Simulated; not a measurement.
The parent structure is a hypothetical crystal of B, generated from a prototype (space group Cmce, No. 64; a = 2.925 Å, b = 5.306 Å, c = 3.249 Å).

Structures relaxed with Kohn–Sham DFT with the PBEsol functional, run with PAW and 420 eV plane waves, without spin-orbit coupling.

Base:

Simulated powder pattern, Co Kα, λ = 1.79026 Å (kinematic, ideal powder, no thermal factors, no anomalous dispersion; the 10 strongest lines at most, above 2 %, up to 2θ = 90°):

| 2θ (°) | I/Imax (%) | hkl |
|---|---|---|
| 39.43 | 35 | (020) |
| 51.65 | 43 | (021) |
| 52.84 | 72 | (111) |
| 66.88 | 6.4 | (002) |
| 75.47 | 24 | (200) |
| 81.45 | 100 | (131) |
| 84.87 | 9.2 | (040) |
| 88.66 | 4.9 | (220) |

Now apply this change: cell and atoms relaxed at P = 7.5 GPa.

After the change:

Simulated powder pattern, Co Kα, λ = 1.79026 Å (kinematic, ideal powder, no thermal factors, no anomalous dispersion; the 14 strongest lines at most, above 2 %, up to 2θ = 90°):

```
2θ (°)  d (Å)  I/Imax (%)    hkl
------  -----  ----------  -----
39.79   2.630          50  (020)
52.14   2.037          60  (021)
53.35   1.994         100  (111)
67.57   1.610         9.1  (002)
76.25   1.450          34  (200)
82.32   1.360          78  (131)
82.36   1.360          64  (112)
85.78   1.315          13  (040)
89.65   1.270         7.1  (220)
```

The indices refer to the base's conventional cell; one index is shown for lines that coincide. The base's line at 81.45° holds both (131) and (112), which are listed apart after the change. The strongest line, set to 100, is therefore another one, and most of the rise in the other lines' relative intensities comes from this rescaling, not from the pressure.

Relaxations can't break the symmetry they start with, and stability was not tested.
